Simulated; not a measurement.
Start from TaC in the rock salt structure (space group Fm-3m, No. 225).

```yaml
crystal:
  lattice:
    - [0.00000, 2.23792, 2.23792]
    - [2.23792, 0.00000, 2.23792]
    - [2.23792, 2.23792, 0.00000]
  atoms:
    - { symbol: C, position: [0.00000, 0.00000, 0.00000] }
    - { symbol: Ta, position: [0.50000, 0.50000, 0.50000] }
```

Computed with PBE (plane waves to 420 eV, PAW, no SOC).

Base values:

```
Property            Value
---------------  --------
Volume per atom  11.21 Å³
```

It is then changed as follows: cell and atoms relaxed at P = 30 GPa.

Q: Predict the new enthalpy and volume per atom.

A: The enthalpy H = E + PV relative to the base's energy amounts to +2.01 eV/atom; the volume per atom drops by 0.85 Å³ (11.21 Å³ → 10.36 Å³).

Relaxations can't break the symmetry they start with, and stability was not tested. The cell may lie outside the range where this phase exists.

The program is an electronic-structure code.
